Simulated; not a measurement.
Strongest site found for Cl on several surfaces, against ½ Cl2(g).

All values below come from PBE (plane waves to 420 eV, PAW).

Counted are starts at which the adsorbate stayed whole and on top. Thin slabs; no dispersion, zero-point or thermal terms; negative values mean binding.

| surface, area an adsorbate | bonded to | E_ads (eV) | shortest bond to the host (Å) |
|---|---|---|---|
| fcc Ni, ferromagnetic (111), 21 Å² | 3 Ni | -2.04 | 2.29 |
| bcc Mo (110), 14 Å² | 3 Mo | [?] | 2.46 |
| fcc Pt (111), 27 Å² | 2 Pt | -1.08 | 2.44 |
| fcc Al (111), 28 Å² | Al | -2.04 | 2.18 |
| hexagonal WC (0001) (W on top), 7 Å² | 3 W | [?] | 2.54 |
| fcc Pt (111), 7 Å² | Pt | [?] | 2.31 |
| hcp Co, ferromagnetic (0001), 5 Å² | Co | 0.62 | 2.30 |
| rock-salt TiC (100) (C + Ti on top), 9 Å² | Ti | [?] | 2.32 |

**Question.** Complete the blanks.

**Answer.** 
- bcc Mo (110), 14 Å², E_ads (eV): -2.21
- hexagonal WC (0001) (W on top), 7 Å², E_ads (eV): -1.58
- fcc Pt (111), 7 Å², E_ads (eV): -0.19
- rock-salt TiC (100) (C + Ti on top), 9 Å², E_ads (eV): -0.36
